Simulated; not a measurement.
**Worked sum: energy of the reaction between neutral defects in Si (diamond, Fd-3m)**

Consider the energy of the reaction between neutral defects in Si (diamond, Fd-3m). Reaction: cell B + Si (diamond) → cell A. The sign is products less reactants.

A: a supercell of 64 sites of Si (diamond, Fd-3m) with Mg off the lattice sites (10 Si at 2.52–2.78 Å); spin state with PBE: run without spin.

B: a supercell of 64 sites of Si (diamond, Fd-3m) with Mg on a Si site (4 Si at 2.54 Å); spin state with PBE: run without spin.

The program with PAW potentials; structures come from PBE relaxations, nuclei static, no net charge. The program runs with its default PAW set. Other levels take these structures. The lattices are those relaxed with PBE, so at other levels the solids can be strained. Larger cells are relaxed from a start prepared with the learned potential CHGNet till forces fall under 0.03 eV/Å, which some starts already meet. A dispersion term (D3(BJ), or D4 for r2SCAN) was computed beside these levels and is taken off wherever the name lacks it.

Total energies of the cells in eV, at zero smearing width. They compare only within one column; the weights balance every element.

```tsv
cell	atoms	weight	r2SCAN
A: Si:Mg_i	65	+1	-42824.38952
B: Si:Mg_Si	64	−1	-42184.84092
Si (diamond)	64	−1/64	-40900.05066
```

r2SCAN: (-42824.38952) − (-42184.84092) − 1/64 × (-40900.05066) = -0.485 eV.

What follows from the r2SCAN value: Per mole of the reaction as written, -0.485 eV × 96.485 = -46.8 kJ.
